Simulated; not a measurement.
Defect: Pd vacancy in ScPd (Pm-3m), neutral cell. Computed with PBE, PAW (plane waves to 420 eV).

Settings: 36 host sites, the relaxed PBE lattice, a 2×2×3 k-point mesh shifted by half a step, smearing 0.10 eV, spin-restricted, no image-charge correction. Energies are static. Forms of the defect that were not tried may lie lower.

Barriers: single points on a 3×3×4 k-point mesh shifted by half a step at the bands' geometries (they differ from the bands' own by up to 0.17 eV, and are uncertain by about as much).

Relaxed starting cell (atoms counted from 1):

```
Pd17Sc18
1.0
    9.94512     0.00000     0.00000
    0.00000     9.94512     0.00000
    0.00000     0.00000     6.63008
Sc Pd
18 17
Cartesian
  1.63393   1.63360   1.63655
  1.63301   1.63296   5.01527
  1.66064   4.96968   1.67787
  1.66033   4.96917   4.97228
  1.63337   8.30400   1.63607
  1.63372   8.30355   5.01350
  4.96993   1.66062   1.67843
  4.96908   1.66065   4.97248
  4.96738   4.96886   1.70165
  4.96776   4.96776   4.94948
  4.96894   8.27796   1.67742
  4.96902   8.27796   4.97212
  8.30433   1.63365   1.63541
  8.30356   1.63468   5.01354
  8.27809   4.96879   1.67727
  8.27749   4.96969   4.97280
  8.30260   8.30316   1.63717
  8.30326   8.30387   5.01487
 -0.00533  -0.00351   3.32585
 -0.00428   3.36043   0.00945
 -0.00453   3.28782   3.32371
 -0.00300   6.57673   0.01073
 -0.00315   6.65129   3.32536
  3.36036  -0.00322   0.01067
  3.28731  -0.00435   3.32495
  3.34783   3.34684   0.01137
  3.22371   3.22371   3.32516
  3.34774   6.59170   0.00960
  3.22830   6.71224   3.32601
  6.57704  -0.00416   0.00933
  6.65197  -0.00300   3.32476
  6.58927   3.34768   0.01079
  6.71235   3.23068   3.32561
  6.58950   6.59015   0.00981
  6.70753   6.70655   3.32640
```

End state 1 differs by these moves (Å; atoms that move under 0.08 Å are left out):

```
atom  element     Δx     Δy    Δz
----  -------  -----  -----  ----
21         Pd   0.10  -0.06  0.00
23         Pd   0.10   0.06  0.00
24         Pd  -3.40   0.00  0.00
27         Pd   0.10   0.06  0.00
29         Pd   0.10  -0.06  0.00
30         Pd   0.11   0.00  0.00
32         Pd   0.09   0.00  0.00
33         Pd  -0.15   0.00  0.00
34         Pd   0.09   0.00  0.00
35         Pd  -0.15   0.00  0.00
```

**Question.** What is the computed forward and backward barriers to end state 1 (PBE, PAW)?

**Answer.** forward 1.99 eV, backward 1.99 eV; at the saddle point atom 24 has neighbours 2 Sc at 2.54, 2 Sc at 2.57 Å. The saddle point's order was not checked, and it lies on a symmetry element of the cell, where a band can be held.
